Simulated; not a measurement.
# What uniaxial stress, 2 GPa tension along x does to NbN

The parent structure is NbN in the rock salt structure (space group Fm-3m, No. 225; a = 4.412 Å; relaxed with 0.1 eV smearing). Axes: x, y, z lie along the cube axes.

It is then changed as follows: uniaxial stress, 2 GPa tension along x, with the cell and atoms free to relax against it.

Computed with DFT with r2SCAN, PAW potentials and a 500 eV plane-wave cutoff, no SOC, earlier PAW set. Γ-centred 23×23×23 mesh, Fermi–Dirac width 0.1 eV.

The volume per atom grows by 0.02 Å³, from 10.74 Å³ to 10.76 Å³ and the shortest interatomic distance is nearly the same (2.206 Å against 2.205 Å). The energy hardly moves and the band gap remains zero. The strain response (xx, yy, zz) is (+0.32, −0.05, −0.05) % and the secant Young's modulus along x amounts to 620 GPa. The mean lateral Poisson ratio is 0.17.

Beyond what the load breaks, stability against distortions was not tested. All final runs are without spin polarisation.
